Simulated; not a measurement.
Starting structure for the (111)A surface of zinc-blende ZnS, Zn-terminated, 2x2 with 1 H on 4 top atoms (bottom of the slab: 2 H on 4 bottom sites).

```
CELL_PARAMETERS angstrom
      7.69839     0.00000     0.00000
     -3.84919     6.66700     0.00000
      0.00000     0.00000    29.50000
ATOMIC_POSITIONS crystal
  S  0.00000 0.00000 0.32400
  S  0.50000 0.00000 0.32400
  S  0.00000 0.50000 0.32400
  S  0.50000 0.50000 0.32400
  Zn 0.33333 0.16667 0.35063
  Zn 0.83333 0.16667 0.35063
  Zn 0.33333 0.66667 0.35063
  Zn 0.83333 0.66667 0.35063
  S  0.33333 0.16667 0.43053
  S  0.83333 0.16667 0.43053
  S  0.33333 0.66667 0.43053
  S  0.83333 0.66667 0.43053
  Zn 0.16667 0.33333 0.45717
  Zn 0.66667 0.33333 0.45717
  Zn 0.16667 0.83333 0.45717
  Zn 0.66667 0.83333 0.45717
  S  0.16667 0.33333 0.53707
  S  0.66667 0.33333 0.53707
  S  0.16667 0.83333 0.53707
  S  0.66667 0.83333 0.53707
  Zn 0.00000 0.00000 0.56370
  Zn 0.50000 0.00000 0.56370
  Zn 0.00000 0.50000 0.56370
  Zn 0.50000 0.50000 0.56370
  S  0.00000 0.00000 0.64361
  S  0.50000 0.00000 0.64361
  S  0.00000 0.50000 0.64361
  S  0.50000 0.50000 0.64361
  Zn 0.33333 0.16667 0.67024
  Zn 0.83333 0.16667 0.67024
  Zn 0.33333 0.66667 0.67024
  Zn 0.83333 0.66667 0.67024
  H  0.00000 0.00000 0.27586
  H  0.50000 0.50000 0.27586
  H  0.33333 0.16667 0.72414
```

Calculation: PBE (plane waves to 420 eV, PAW).

Slab: 35 atoms, 13.2 Å thick at the start with caps and adatoms (thin: gaps and levels are the slab's own); k 3x3x1, smearing 0.025 eV, dipole-corrected; 8 atoms held, the rest relaxed; no symmetry held; spin-polarised, no spin-orbit, no U. Held atoms (counted from 1): 9, 10, 11, 12, 13, 14, 15, 16.

### Question
Which atoms move most when this structure relaxes, how far, and what energy is gained?

### Answer
the energy falls by 1.40 eV. The run ends with a moment of 0.8 μB a cell, a value that depends on the mesh. It is one candidate, not shown to be the stable structure of the face. Moves over a fifth of the largest (Å, atoms counted from 1):

```
atom     Δx     Δy     Δz
----  -----  -----  -----
Zn30  -0.03  -0.03  -0.54
Zn32  -0.04  -0.02  -0.54
Zn29   0.11   0.06   0.39
H35    0.01   0.01   0.34
Zn31   0.09   0.05   0.30
H33    0.05  -0.03   0.26
H34    0.05  -0.03   0.26
Zn6   -0.19   0.11  -0.02
Zn7   -0.19   0.11  -0.02
S4    -0.01   0.01   0.20
Zn5    0.17  -0.10   0.01
Zn8    0.17  -0.10   0.01
S1    -0.01   0.01   0.19
S2     0.02  -0.01  -0.17
S3     0.02  -0.01  -0.17
```

Path of the relaxation:

| step | E − E_final (eV) |
|---|---|
| 1 | 1.403 |
| 3 | 0.280 |
| 6 | 0.240 |
| 8 | 0.221 |
| 9 | 0.203 |
| 11 | 0.042 |
| 13 | 0.001 |
| 15 | 0.000 |
